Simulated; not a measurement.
monolayer GaS under biaxial strain, atoms relaxed at each strain; no spin-orbit coupling. The unstrained cell has an area of 11.408 Å². With ΔE the energy over the unstrained sheet and ε the strain as a fraction, ΔE/ε² = A·(C11 + C12) + c·ε for a hexagonal sheet at rest.

Method: PBE (plane waves to 420 eV, PAW).

```
run   strain (%)  ΔE/ε² (eV a cell)
----  ----------  -----------------
-4 %          -4               78.6
-2 %          -2               74.3
+2 %           2               69.3
+4 %           4                  ?
+6 %           6               62.2
```

Q: Fit a straight line y = a·x + b by least squares to the 4 complete rows (x: strain (%); y: ΔE/ε² (eV a cell)).

A: the means are x̄ = 0.50 and ȳ = 71.100; Σ(x − x̄)² = 59.000 and Σ(x − x̄)(y − ȳ) = -93.400, so a = -1.583 and b = ȳ − a·x̄ = 71.89. The largest residual is 0.76. The intercept gives the biaxial modulus C11 + C12 = b/A = 101 N/m (1 eV/Å² = 16.02 N/m); the slope is the softening under tension.

Q: What does the line predict for the withheld row, +4 %, and what did the calculation give?

A: the line gives 65.6; the calculation gave 65.5, a miss of -0.1, well within the fitted rows' scatter (residuals up to 0.76).
